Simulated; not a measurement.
L1₂ (Cu3Au-type) Pd3Fe, treated with HSE06 (plane waves, PAW).

Total energies, extrapolated to zero smearing (they compare only within this program, potentials and cutoff):

Magnetic elements are taken in their magnetic phases.

| system | energy (eV/atom) |
|---|---|
| L1₂ (Cu3Au-type) Pd3Fe, relaxed | -6351.5348 |
| bcc Fe | -4479.0373 |
| fcc Pd | -6975.2190 |

**Question.** Work out the formation enthalpy per atom.

**Answer.** ΔH_f ≈ ΔE = -6351.5348 − [1 × (-4479.0373) + 3 × (-6975.2190)]/4 = -0.361 eV/atom (0 K, no vibrations). The reference value is -0.166 ± 0.03 eV/atom (measured, 298 K, copied from a table, unchecked, not corrected to a static lattice; as tabulated in Wang et al. (2021), doi:10.1038/s41598-021-94550-5), a difference of -0.195 eV/atom.

The PAW data were made under PBE.

The crystal was run with parallel moments.
